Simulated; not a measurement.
## NaCl: energy against strain

NaCl (rock salt, Fm-3m, 23.095 Å³/atom at rest) under an equal strain ε in the (111) plane with the normal axis free, as in a coherent film. PBE in a plane-wave DFT program (PAW, default set), 420 eV, 10×10×10 Γ-centred mesh, Fermi-Dirac smearing 0.05 eV; ions are relaxed within the symmetry of each cell.

Here s stands for strain and y for E less E0.

| strain (%) | E less E0 (meV/atom) |
|---|---|
| -1.25 | 1.02 |
| -0.83 | 0.45 |
| -0.42 | 0.12 |
| 0.00 | 0.00 |
| 0.42 | 0.11 |
| 0.83 | 0.42 |
| 1.25 | 0.95 |
| 2.50 | ? |

The 7 complete rows are fitted with a parabola, y against s. Least squares gives y = 0.002 - 0.0240·s + 0.6288·s². Residuals (row less fit): 0.005, -0.005, -0.003, -0.002, 0.007, 0.005, -0.005; standard error 0.006 (degrees of freedom: 4). Twice the quadratic coefficient over the volume, 2 × 0.6288 meV × 10⁴ × 0.1602 / 23.095 Å³, is twice the biaxial elastic modulus of this plane = 87 ± 0.6 GPa.

Task: Predict the withheld y at s = 2.50 from the fit, and compare with the calculation.

Result: y = 0.002 - 0.0240 × 2.50 + 0.6288 × 2.50² = 3.872 meV/atom. The calculation gives 3.71 meV/atom, 0.162 meV/atom below the prediction (4.4 % of the range of y in the table). The row lies outside the fitted rows, so this is an extrapolation. From the scatter of the fitted rows alone, a prediction at this place has a standard error of 0.024 meV/atom, so the miss is 6.8 times that.

One order more, fitted to all 13 runs of the series, follows each within 0.01, so the miss is the next term of a smooth law. Rows are the converged runs of the series near zero and its far end; series whose fitted rows scatter by over a few per cent of the range, as at a crossing or softening among them, aren't shown in this form. Most that stay on the fit to the last digits aren't either.
